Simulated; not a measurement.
AgI: uniaxial stress, 8 GPa compression along x

Consider AgI in the rock salt structure (space group Fm-3m, No. 225; a = 6.158 Å; a model cell, its experimental status unchecked). Axes: x, y, z lie along the cube axes.

One thing is altered: uniaxial stress, 8 GPa compression along x; all other stress components relax to zero.

Level of theory: DFT with PBE, PAW potentials and a 420 eV plane-wave cutoff, without spin-orbit coupling. Settings: 9×9×9 k-points, 0.05 eV Fermi–Dirac smearing.

* **Volume per atom**: 30.19 Å³ (base 29.19 Å³)
* **Shortest interatomic distance**: 2.702 Å (base 3.079 Å)
* **Energy relative to the base (free energy F)**: +79 meV/atom
* **Band gap**: 0.45 eV (base 0.72 eV)
* **Gap character**: indirect, N → M
* **Smallest direct gap**: 2.29 eV (base 2.28 eV)
* **Electron mass**: 0.27 mₑ along k, 0.38 mₑ across (at X) (base 0.43 mₑ along k, 0.23 mₑ across (at X))
* **Strain response (xx, yy, zz)**: (−12.24, +8.56, +8.56) %

Spin-orbit coupling, missing from the scalar runs, can matter with I. Masses are band curvatures over ±0.01 Å⁻¹ around the edge. Along k means along the line from Γ to the band edge. Beyond what the load breaks, stability against distortions was not tested. This is not the structure that AgI has at room temperature and ambient pressure. k-point labels follow each cell's own Brillouin zone.
